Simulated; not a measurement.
Starting geometry of a relaxation of a model of amorphous Hf18O39Y2, as a machine-learned potential (CHGNet) left it. It is a model cell: composition and starting density were chosen by hand, and all elements were melted together.

```
CELL_PARAMETERS angstrom
      9.17614     0.00000     0.00000
      0.00000     9.17614     0.00000
      0.00000     0.00000     9.17614
ATOMIC_POSITIONS crystal
  Hf 0.34029 0.85202 0.70080
  Hf 0.92569 0.68613 0.76702
  Hf 0.06662 0.82767 0.41937
  Hf 0.34020 0.51593 0.36625
  Hf 0.36117 0.36569 0.04695
  Hf 0.47748 0.99115 0.00556
  Hf 0.82122 0.85468 0.07747
  Hf 0.51201 0.14052 0.34643
  Hf 0.15452 0.01956 0.12671
  Hf 0.97892 0.30855 0.97655
  Hf 0.69555 0.47115 0.22843
  Hf 0.83845 0.12540 0.29467
  Hf 0.79964 0.39019 0.57990
  Hf 0.61304 0.64208 0.92306
  Hf 0.14259 0.17801 0.51580
  Hf 0.20139 0.49110 0.67094
  Hf 0.19820 0.69441 0.99519
  Hf 0.42883 0.25016 0.71943
  O  0.59889 0.82159 0.06844
  O  0.78711 0.62789 0.09226
  O  0.73491 0.55878 0.75407
  O  0.43283 0.33102 0.25868
  O  0.90259 0.80804 0.58231
  O  0.79110 0.54442 0.42212
  O  0.26191 0.93449 0.94964
  O  0.39610 0.44201 0.56978
  O  0.07007 0.05432 0.33558
  O  0.87700 0.21606 0.81699
  O  0.37091 0.03819 0.19964
  O  0.99887 0.78855 0.95818
  O  0.19320 0.65322 0.46626
  O  0.37789 0.14458 0.51964
  O  0.15024 0.80928 0.19971
  O  0.34947 0.44327 0.84016
  O  0.05593 0.50815 0.92404
  O  0.17760 0.94440 0.57366
  O  0.41119 0.72471 0.88958
  O  0.86821 0.32276 0.16556
  O  0.75657 0.83439 0.84175
  O  0.86250 0.86226 0.29627
  O  0.65968 0.07039 0.17020
  O  0.46859 0.20362 0.94258
  O  0.56749 0.46576 0.03997
  O  0.68742 0.28781 0.37157
  O  0.18921 0.26032 0.71414
  O  0.49230 0.00673 0.76826
  O  0.47672 0.76651 0.57314
  O  0.16953 0.69955 0.75673
  O  0.26976 0.54653 0.14502
  O  0.91169 0.19846 0.51780
  O  0.53656 0.60663 0.31492
  O  0.63593 0.26647 0.66605
  O  0.67177 0.01584 0.45797
  O  0.98236 0.49474 0.64517
  O  0.17396 0.23600 0.05085
  O  0.17098 0.36371 0.42087
  O  0.93846 0.05605 0.08329
  Y  0.75077 0.04792 0.69495
  Y  0.67682 0.76151 0.44574
```

Calculation: PBE, scalar-relativistic without spin-orbit coupling (plane waves to 420 eV, PAW). Sampling: the zone centre alone; Fermi-Dirac width 0.02 eV; no spin polarisation. The cell may change its volume, not its shape.

Neighbours within Hf-Hf 3.34 Å, Hf-O 2.66 Å, Hf-Y 3.54 Å, O-O 1.58 Å, O-Y 2.82 Å, Y-Y 3.74 Å count as bonded. Two cations that share two anions don't count as bonded, nor two that share one unless they lie closer than Hf-Hf 3.25 Å, Hf-Y 3.45 Å, Y-Y 3.64 Å.

Q: What does the relaxation do?

A: The energy falls by 4 meV/atom in 8 steps, and the largest force component goes from 0.34 to 0.029 eV/Å. Self-consistency was reached. The volume changes by +1.0 %, to 780.7 Å³ (the energy change holds a step of up to some meV/atom where a fresh plane-wave basis is taken at the new cell). Stress components of up to 2.7 GPa stay. Mean coordination at one set of cut-offs (metal atoms count anions alone where O, N, F or Cl are present): Hf 6.33 to 6.33, O 3.26 to 3.23, Y 6.50 to 6.00.

Q: Which 6 atoms move most, and how (Å, apart from the cell's own change and a common shift)?

A: 
```
atom     dx    dy     dz
----  -----  ----  -----
Hf6    0.04  0.14   0.11
O22    0.14  0.07  -0.02
O47    0.08  0.09   0.09
O19    0.03  0.07  -0.13
O29   -0.07  0.11   0.08
O42    0.10  0.09   0.04
```
